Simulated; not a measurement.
## TiS2: pressure series

Start from TiS₂ in the CdI2 type structure (space group P-3m1, No. 164; a = 3.361 Å, c = 5.522 Å; layered, stacked along the Cartesian z axis).

Cell and atoms are relaxed at each pressure.

Levels (PAW): PBE-D3(BJ) (420 eV, without spin-orbit coupling); r2SCAN+rVV10 (500 eV, no SOC).

The base cell above is that of PBE-D3(BJ); each level relaxes its own structures.

| case | lattice parameter a, PBE-D3(BJ) | lattice parameter a, r2SCAN+rVV10 |
|---|---|---|
| pressure −1 GPa | 3.377 Å | 3.425 Å |
| pressure 1.8 GPa | 3.334 Å | 3.386 Å |
| pressure 4.2 GPa | 3.301 Å | 3.357 Å |
| pressure 9 GPa | 3.244 Å | 3.305 Å |
| pressure 18 GPa | 3.155 Å | 3.223 Å |
| pressure 30 GPa | 3.058 Å | 3.131 Å |
| pressure 45 GPa | 2.962 Å | 3.035 Å |
| pressure 60 GPa | 2.885 Å | 2.956 Å |

PBE-D3(BJ) lies below r2SCAN+rVV10 in every row, by 0.048 Å to 0.073 Å. They put the cases in the same order.

Load acts through the strain it causes; cell and atoms are relaxed under it. Whether these cells are dynamically stable was not tested. Competing high-pressure phases were not computed. All final runs are without spin polarisation.
